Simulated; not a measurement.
BN, response to strain

Take BN in the zinc blende structure (space group F-43m, No. 216; a = 3.625 Å) as the base. Axes: x, y, z lie along the cube axes.

Strains are applied to the cell and any free atomic positions relax.

Computed with PBE (PAW; 420 eV plane waves; without spin-orbit coupling).

Notes on the quantities. energy relative to the base: free energy F.

```json
[
 {"case": "base", "band gap": "4.46 eV", "smallest direct gap": "8.79 eV", "energy relative to the base": "0 meV/atom"},
 {"case": "uniaxial strain ε_zz = −3.00 %", "band gap": "3.95 eV", "smallest direct gap": "8.61 eV", "energy relative to the base": "+13 meV/atom"},
 {"case": "uniaxial strain ε_zz = −2.50 %", "band gap": "4.04 eV", "smallest direct gap": "8.64 eV", "energy relative to the base": "+9.2 meV/atom"},
 {"case": "uniaxial strain ε_zz = −1.50 %", "band gap": "4.21 eV", "smallest direct gap": "8.70 eV", "energy relative to the base": "+3.3 meV/atom"},
 {"case": "uniaxial strain ε_zz = −1.00 %", "band gap": "4.29 eV", "smallest direct gap": "8.73 eV", "energy relative to the base": "+1.5 meV/atom"},
 {"case": "uniaxial strain ε_zz = −0.50 %", "band gap": "4.38 eV", "smallest direct gap": "8.76 eV", "energy relative to the base": "+0.4 meV/atom"},
 {"case": "uniaxial strain ε_zz = +1.00 %", "band gap": "4.36 eV", "smallest direct gap": "8.69 eV", "energy relative to the base": "+1.4 meV/atom"},
 {"case": "uniaxial strain ε_zz = +1.50 %", "band gap": "4.31 eV", "smallest direct gap": "8.64 eV", "energy relative to the base": "+3.2 meV/atom"},
 {"case": "uniaxial strain ε_zz = +2.00 %", "band gap": "4.27 eV", "smallest direct gap": "8.59 eV", "energy relative to the base": "+5.7 meV/atom"},
 {"case": "uniaxial strain ε_zz = +3.00 %", "band gap": "4.17 eV", "smallest direct gap": "8.49 eV", "energy relative to the base": "+13 meV/atom"}
]
```

Stability against distortions was not tested.
